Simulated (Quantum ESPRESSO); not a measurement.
# A series of runs on SnSe (Pnma, 8 atoms in the cell)

```yaml
crystal:
  lattice:
    - [11.39851, 0.00000, 0.00000]
    - [0.00000, 4.03217, 0.00000]
    - [0.00000, 0.00000, 4.59373]
  atoms:
    - { symbol: Sn, position: [0.61879, 0.75000, 0.37655] }
    - { symbol: Sn, position: [0.38121, 0.25000, 0.62345] }
    - { symbol: Sn, position: [0.88121, 0.25000, 0.87655] }
    - { symbol: Sn, position: [0.11879, 0.75000, 0.12345] }
    - { symbol: Se, position: [0.14855, 0.25000, 0.50918] }
    - { symbol: Se, position: [0.85145, 0.75000, 0.49082] }
    - { symbol: Se, position: [0.35145, 0.75000, 0.00918] }
    - { symbol: Se, position: [0.64855, 0.25000, 0.99082] }
```

Base run A: PBE, GBRV 1.5 ultrasoft (PBE) pseudopotentials run with Quantum ESPRESSO, self-consistent single point.

Its settings: ecutwfc = 40 Ry; ecutrho = 200 Ry; occupations = smearing; smearing = fd; degauss = 0.000734986 Ry; potentials = {Sn: sn_pbe_v1.4.uspp.F.UPF, Se: se_pbe_v1.uspp.F.UPF}; K_POINTS = automatic 2 4 3 0 0 0; conv_thr = 1e-11 Ry; mixing_beta = 0.3.

The starting cell comes from a database of computed structures (which also holds hypothetical and non-ambient phases and stackings), without a prior relaxation at this level. Its lattice was rescaled by a random factor within 2.5 % of one. In the base run, with a pressure of about 5 GPa the cell is away from its equilibrium volume at this level.

Runs:
- B: pseudopotentials: {Sn: sn_pbe_v1.4.uspp.F.UPF, Se: se_pbe_v1.uspp.F.UPF} → {Sn: sn_lda_v1.4.uspp.F.UPF, Se: se_lda_v1.uspp.F.UPF} [LDA (PZ)]
- C: pseudopotentials: {Sn: sn_pbe_v1.4.uspp.F.UPF, Se: se_pbe_v1.uspp.F.UPF} → {Sn: sn_pbesol_v1.4.uspp.F.UPF, Se: se_pbesol_v1.uspp.F.UPF} [PBEsol]
- D: input_dft: default → rpbe [RPBE]
- E: input_dft: default → revpbe [revPBE]
- F: input_dft: default → blyp [BLYP]
- G: input_dft: default → wc [Wu-Cohen GGA]
- H: input_dft: default → pw91 [PW91]
- I: input_dft: default → vdw-df2 [vdW-DF2]
- J: input_dft: default → vdw-df-cx [vdW-DF-cx]
- K: input_dft: default → rvv10 [rVV10]

| run | pressure (GPa) | largest force (eV/Å) | gap on the mesh (eV) |
|---|---|---|---|
| A | 5.00 | 0.706 | 0.905 |
| B | 0.42 | 0.454 | 0.852 |
| C | 1.96 | 0.584 | 0.856 |
| D | 6.72 | 0.762 | 0.937 |
| E | 6.24 | 0.746 | 0.928 |
| F | 9.17 | 0.765 | 0.999 |
| G | 2.11 | 0.613 | 0.857 |
| H | 4.89 | 0.707 | 0.914 |
| I | 11.28 | 0.970 | 1.016 |
| J | 2.64 | 0.668 | 0.902 |
| K | 6.44 | 0.875 | 0.892 |

Run C against A: The pressure goes from 5.00 to 1.96 GPa, the largest force goes from 0.706 to 0.584 eV/Å and the gap on the mesh goes from 0.905 to 0.856 eV.

Run F against A: The pressure goes from 5.00 to 9.17 GPa, the largest force goes from 0.706 to 0.765 eV/Å and the gap on the mesh goes from 0.905 to 0.999 eV.

Run B against A: The pressure goes from 5.00 to 0.42 GPa, the largest force goes from 0.706 to 0.454 eV/Å and the gap on the mesh goes from 0.905 to 0.852 eV.
